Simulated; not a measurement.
## What x(Zr) = 0.25, 8 atoms, Cmmm does to YN

Start from YN in the rock salt structure (space group Fm-3m, No. 225; a = 4.906 Å).

The other end (x = 1) is ZrN in the rock salt structure (space group Fm-3m, No. 225): 12.13 Å³/atom, gap zero.

Now apply this change: Zr replaces 25.0 % of the Y, ordered in a cell of 8 atoms (starting symmetry Cmmm) and fully relaxed.

Computed with PBE (plane waves to 420 eV, PAW, no spin-orbit coupling). Γ-centred 9×9×14 mesh, Fermi–Dirac width 0.05 eV, for the changed cell.

- Volume per atom: 13.92 Å³ (base 14.76 Å³)
- Shortest interatomic distance: 232.1 pm (base 245.3 pm)
- Band gap: zero (base 0.21 eV)
- Mixing energy: -0.02 eV/atom (to 0.01 eV only: unlike meshes or grids)
- Deviation of the volume from the linear (Vegard-type) interpolation: -1.3 %
- Mean first-shell distances: Y–N 2.431 Å (end compound 2.453 Å), Zr–N 2.334 Å (end compound 2.297 Å)

Final structure:

```
Y3ZrN4
1.0
    3.41004    -4.80715     0.00000
    3.41004     4.80715     0.00000
    0.00000     0.00000     3.39681
N Zr Y
4 1 3
Cartesian
  3.41004  -2.48654   0.00000
  1.61169   0.00000   1.69841
  5.20839   0.00000   1.69841
  3.41004   2.48654   0.00000
  0.00000   0.00000   0.00000
  1.70502  -2.40357   1.69841
  1.70502   2.40357   1.69841
  3.41004   0.00000   0.00000
```

Cost of the whole job for the changed cell (relaxation, final SCF and bands): very roughly 6 core-minutes.

These are small ordered cells, not random alloys; other orderings at the same x differ. No phonon test of stability was made. All final runs are without spin polarisation. An odd electron count without spin: Y3ZrN4 and ZrN. A zero or small gap of YN can be the functional's error rather than a property of the material.

The program is a first-principles code.
